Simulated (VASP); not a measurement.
BAs: transverse stress against strain

BAs (zinc blende, F-43m, 13.707 Å³/atom and stress up to 0.01 GPa in the relaxed cell, cube axes along x, y and z) under an equal strain ε along x and y, with z held. r2SCAN in VASP (plane waves, PAW), 600 eV, 12×12×12 Γ-centred mesh, Gaussian smearing 0.05 eV; ions are relaxed, or left where forces stay under 0.02 eV/Å, within the symmetry of each cell. Stress is positive for a compressed cell.

Here s stands for strain and y for stress zz.

| strain (%) | stress zz (GPa) |
|---|---|
| -3.00 | ? |
| -1.50 | 2.23 |
| -1.00 | 1.45 |
| -0.50 | 0.71 |
| 0.00 | 0.01 |
| 0.50 | -0.66 |
| 1.00 | -1.28 |
| 1.50 | -1.88 |

Fit y of the 7 rows that show it with a straight line. Means: s 0, y 0.083. About the means, the sum of products is -9.5800 and the sum of squares of s is 7.0000; the slope is their ratio. Least squares gives y = 0.083 - 1.3686·s. Residuals (row less fit): 0.094, -0.002, -0.057, -0.073, -0.059, 0.006, 0.090; standard error 0.076 (degrees of freedom: 5). The slope gives the elastic constant 2C12 = 137 ± 3 GPa (± standard error of the fit, which holds the terms cut off).

### Question
Estimate the missing y (s = -3.00); what did the run itself give?

### Answer
y = 0.083 - 1.3686 × (-3.0) = 4.189 GPa. The calculation gives 4.82 GPa, 0.631 GPa above the prediction (9.4 % of the range of y in the table). The row lies outside the fitted rows, so this is an extrapolation. From the scatter of the fitted rows alone, a prediction at this place has a standard error of 0.119 GPa, so the miss is 5.3 times that.

A polynomial of degree 2 through the 12 other runs of the series gives 4.78 there, so most of the miss is curvature that the fit leaves out. Rows are the converged runs of the series near zero and its far end, less any whose ions stayed unrelaxed beside relaxed ones; series whose fitted rows scatter by over a few per cent of the range, as at a crossing or softening among them, aren't shown in this form. Most that stay on the fit to the last digits aren't either.
